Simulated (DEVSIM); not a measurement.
System: Cr/ZrO2/p-Ge capacitor, at 300 K.

| layer (left to right) | material | thickness (nm) | Na (cm⁻³) |
|---|---|---|---|
| 1 | ZrO2 | 3.00 | - |
| 2 | Ge | 500 | 1.4e18 |

Metal gate on the left, work function 4.5 eV. Fixed charge at the semiconductor interface -7e11 cm⁻² (in units of +e); no interface traps.

The device is made up for the run: typed textbook-type constants, with dimensions and the other settings drawn at random. Values at 300 K; Nc and Nv go as T^1.5, mobilities as T to minus their exponent, the gap by Varshni's rule with the affinity fixed.

```csv
parameter,ZrO2,Ge
gap (eV),5.7,0.664
affinity (eV),2.6,4
permittivity,25,16
Nc (cm⁻³),-,1.04e19
Nv (cm⁻³),-,6e18
Varshni α (eV/K),-,0.000477
Varshni β (K),-,235
```

Model (solved in DEVSIM): 1D Poisson equation in equilibrium, Boltzmann statistics, complete ionisation; no quantum confinement or tunnelling. Metal contacts follow the ideal Schottky-Mott rule: no Fermi-level pinning, no interface dipoles.

The temperature was swept, all else fixed.

```tsv
temperature (K)	minimum of the low-frequency capacitance (μF/cm²)	threshold voltage (band bending 2φF) (V)	flat-band voltage (V)
250	0.530	0.56	-0.14
300	0.561	0.55	-0.11
350	0.605	0.53	-0.08
400	0.655	0.51	-0.04
450	0.729	0.48	-0.01
500	0.814	0.46	0.03
```

From the first row to the last the minimum of the low-frequency capacitance goes from 0.530 to 0.814. From the first row to the last the threshold voltage (band bending 2φF) goes from 0.56 to 0.46.
